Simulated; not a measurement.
A (111) superlattice of 4 double layers of MgS and 5 of MgSe (both in the zinc blende type), in-plane lattice that of Ge; the cell holds Mg9S4Se5 (MgS and MgSe held in this type, which need not be the stable form). The layers are 13.0 Å (MgS) and 17.8 Å (MgSe) thick, and the averaged potential energy of an electron has a slope of +2.4 MV/cm × e in MgS.

Calculation: PBE (plane waves to 420 eV, PAW). Spin–orbit coupling is left out. Its k-point mesh 9×9×1, Fermi–Dirac width 0.01 eV.

What slope does periodicity ask of MgSe, and what drop builds up across MgS?

The potential must return over a period, so the slope in MgSe is −(+2.4) × 13.0 / 17.8 = -1.7 MV/cm × e if the steps at the two interfaces cancel; the supercell shows -1.7. The drop across MgS is 0.31 eV.
